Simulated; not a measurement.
# MgS: energy against strain

MgS (rock salt, Fm-3m, 17.879 Å³/atom at rest) under an equal strain ε in the (111) plane with the normal axis free, as in a coherent film. PBE in a plane-wave DFT program (PAW, default set), 420 eV, 11×11×11 Γ-centred mesh, Fermi-Dirac smearing 0.05 eV; ions are relaxed within the symmetry of each cell.

Here s stands for strain and y for E less E0.

| strain (%) | E less E0 (meV/atom) |
|---|---|
| -1.25 | 2.94 |
| -0.83 | 1.29 |
| -0.42 | 0.33 |
| 0.00 | 0.00 |
| 0.42 | 0.32 |
| 0.83 | 1.23 |
| 1.25 | 2.78 |
| 2.50 | ? |

Problem. Using a parabola, estimate the missing y at s = 2.50 from the other rows, showing the fit.

Solution. Least squares gives y = 0.001 - 0.0523·s + 1.8295·s². Residuals (row less fit): 0.015, -0.015, -0.016, -0.001, 0.018, 0.012, -0.014; standard error 0.019 (degrees of freedom: 4). Twice the quadratic coefficient over the volume, 2 × 1.8295 meV × 10⁴ × 0.1602 / 17.879 Å³, is twice the biaxial elastic modulus of this plane = 328 ± 2 GPa. At the withheld row, y = 0.001 - 0.0523 × 2.50 + 1.8295 × 2.50² = 11.305 meV/atom. The calculation gives 10.84 meV/atom, 0.465 meV/atom below the prediction (4.3 % of the range of y in the table). The row lies outside the fitted rows, so this is an extrapolation. From the scatter of the fitted rows alone, a prediction at this place has a standard error of 0.071 meV/atom, so the miss is 6.5 times that.

One order more, fitted to all 13 runs of the series, follows each within 0.01, so the miss is the next term of a smooth law. Rows are the converged runs of the series near zero and its far end; series whose fitted rows scatter by over a few per cent of the range, as at a crossing or softening among them, aren't shown in this form. Most that stay on the fit to the last digits aren't either.
